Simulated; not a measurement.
Defect: interstitial H in Cd(GaSe2)2 (I-4), charge state +1. Computed with PBE, PAW (plane waves to 420 eV).

56-site cell at the relaxed PBE lattice, the Γ point alone, smearing 0.01 eV, spin-restricted, no finite-size correction. No zero-point or tunnelling terms. The charge state is imposed; whether it is stable for some Fermi level was not computed. Sites that were not tried may lie lower.

Barriers: single points on a 2×2×2 k-point mesh shifted by half a step at the bands' geometries.

The step: a concerted move, in which H travels most; the atom moves 2.09 Å along (0.05, 0.29, 0.11) of the unit cell; the moving atom starts with neighbours Se at 1.49 Å and ends with Se at 1.49 Å.

Question: What migration barrier of this step does PBE, PAW give?

Answer: 0.30 eV, the same both ways. At the saddle the moving atom has neighbours Se at 1.78, Se at 1.84 Å. The saddle point's order was not checked.
